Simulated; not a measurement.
Consider a periodic stack without vacuum, wurtzite AlN (0 0 1) on wurtzite ZnO (1 0 0) (film strained to the substrate, started from cuts of the bulks and a machine-learned relaxation; slabs Zn10O10 and Al12N12, both stoichiometric): substrate slab Zn10O10, film Al12N12, surface cells [[0, 1], [-1, 0]] and [[-1, 1], [-1, -1]], film strained by -2.4 and +4.8 %, outermost planes OZn/OZn and Al/N as cut, which need not be the usual terminations. Its start:

```xyz
44
Lattice="5.2938 0.0000 0.0246 0.0000 3.2795 -0.0287 2.7924 0.2728 31.1953" Properties=species:S:1:pos:R:3 pbc="T T T"
Zn     2.6512     1.6156     2.0611
Zn     5.4683     3.2499     1.5119
O      4.6552     1.6162     2.2166
O      2.0303     3.2481     1.2295
Zn     2.6521     3.2678     4.9347
Zn     5.3067     1.6208     4.1084
O      4.6576     3.2692     5.0498
O      2.0108     1.6210     4.0650
Zn     2.6842     1.6539     7.8086
Zn     5.3228     3.2867     6.8994
O      4.6908     1.6569     7.9186
O      2.0327     3.2867     6.8993
Zn     2.7074     3.3691    10.6508
Zn     5.3462     1.7315     9.7800
O      4.7120     3.3852    10.7727
O      2.0555     1.7229     9.7477
Zn     2.4471     1.9028    13.6832
Zn     5.3181     3.5652    12.6496
O      4.7822     1.9457    13.7226
O      2.0325     3.5160    12.5382
Al     2.0565     0.4475    15.7046
Al     4.3007     2.3406    15.4309
Al     3.7097     0.7242    18.1342
Al     6.3271     2.3582    18.1312
N      1.8812     0.7100    17.6037
N      4.5429     2.3472    17.5298
N      3.6852     0.7837    20.0336
N      6.3255     2.4241    20.0380
Al     7.1624     0.7923    20.6466
Al     4.5130     2.4316    20.6252
Al     3.6541     0.8341    23.1121
Al     6.2922     2.4771    23.0933
N      7.1384     0.8308    22.5416
N      4.4840     2.4672    22.5144
N      3.6572     0.8522    25.0171
N      6.2813     2.5037    24.9867
Al     7.1209     0.8706    25.5455
Al     4.4812     2.4936    25.5790
Al     3.5768     0.8473    28.0223
Al     6.3016     2.5467    27.9747
N      7.0897     0.9062    27.4190
N      4.4680     2.4890    27.5242
N      2.8500     0.1264    29.8573
N      7.0856     2.8683    29.8703
```

The start was prepared with a machine-learned potential, and the result is one local minimum, with the in-plane cell held and forces under 0.04 eV/Å; the film can end far from its bulk form.

The numbers are results of PBE (plane waves to 420 eV, PAW), not measurements. Spin–orbit coupling is left out; the runs are not spin-polarised; PBE gaps are too small against experiment. Its k-point mesh 5×7×1, Fermi–Dirac width 0.05 eV.

Q: Predict the relaxed interface.

A: 
| Property | Value |
|---|---|
| interface area | 17.4 Å² |
| period | 30.47 Å |
| heights between the nearest atoms of the two slabs at the two interfaces | 1.77 and 1.92 Å |
| Al–Zn contacts across the interfaces within 1.22 times the sum of covalent radii | 3, mean 2.75 Å |
| N–Zn contacts across the interfaces within 1.22 times the sum of covalent radii | 1, mean 2.13 Å |
| Al–O contacts across the interfaces within 1.22 times the sum of covalent radii | 1, mean 1.84 Å |
| two interfaces | unlike |
